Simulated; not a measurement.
Base system: HfO$_{2}$ in the fluorite structure (space group Fm-3m, No. 225; a = 5.098 Å). Axes: x, y, z lie along the cube axes.

(Cell as relaxed with PBE.)

Levels (PAW, earlier PAW set): PBE (420 eV, no spin-orbit coupling); r2SCAN (500 eV, no spin-orbit coupling).

Each level relaxes its own structure.

```
base                      PBE    r2SCAN
-------------------  --------  --------
volume per atom      11.04 Å³  10.79 Å³
lattice parameter a  509.8 pm  505.9 pm
band gap              3.75 eV   4.30 eV
```

Perturbation: the cell is stretched by 4.03 % along z with no lateral relaxation, atoms relaxed at fixed cell.

```json
[
 {"quantity": "energy relative to the base (free energy F)", "PBE": "+29 meV/atom", "r2SCAN": "+31 meV/atom"},
 {"quantity": "pressure (mean of the normal stresses, compression positive)", "PBE": "-8.89 GPa", "r2SCAN": "-9.79 GPa"},
 {"quantity": "band gap", "PBE": "3.33 eV", "r2SCAN": "3.88 eV"}
]
```

PBE's energy relative to the base lies 2.1 meV/atom below r2SCAN's; PBE's pressure lies 0.906 GPa above r2SCAN's; PBE's band gap lies 0.55 eV below r2SCAN's. Neither level is exact; r2SCAN is the comparison here, not a measurement.

With Hf present, leaving out spin-orbit coupling can change the band edges. The cells carry an imposed strain or load. Stability against distortions was not tested. This is not the structure that HfO2 has at room temperature and ambient pressure.
